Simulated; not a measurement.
zinc blende AlN, (111) cell, strained to BP (AlN held in this type, which need not be the stable form; held in plane at the lattice of BP): strain +3.30 and +3.30 % in plane, -1.10 % along the normal after relaxing.

```yaml
crystal:
  lattice:
    - [3.21621, 0.00000, 0.00000]
    - [-1.60811, 2.78532, 0.00000]
    - [0.00000, 0.00000, 7.54224]
  atoms:
    - { symbol: Al, position: [0.00000, 0.00000, 0.99828] }
    - { symbol: N, position: [0.00000, 0.00000, 0.25172] }
    - { symbol: Al, position: [0.33333, 0.66667, 0.33161] }
    - { symbol: N, position: [0.33333, 0.66667, 0.58505] }
    - { symbol: Al, position: [0.66667, 0.33333, 0.66495] }
    - { symbol: N, position: [0.66667, 0.33333, 0.91839] }
```

Values marked by level come from PBE (plane waves to 420 eV, PAW); HSE06 (plane waves to 420 eV, PAW). Geometries and values that name no level are of the first. Scalar-relativistic, without spin–orbit coupling; PBE gaps are too small against experiment. Its k-point mesh 12×12×4, Fermi–Dirac width 0.01 eV. HSE06 ran on meshes of its own (9×9×3); its edges and gaps are taken over the mesh and over extra points off it, mostly where PBE has its edges.

All levels ran on one geometry.

```
level     mesh  gap (eV)  valence edge over the mean potential (eV)  conduction edge (eV)
-----  -------  --------  -----------------------------------------  --------------------
PBE    12×12×4      3.05                                       3.27                  6.32
HSE06    9×9×3         …                                          …                     …
```

Task: Fill in the missing entries.

Result: 
- HSE06, gap (eV): 4.25
- HSE06, valence edge over the mean potential (eV): 2.36
- HSE06, conduction edge (eV): 6.60
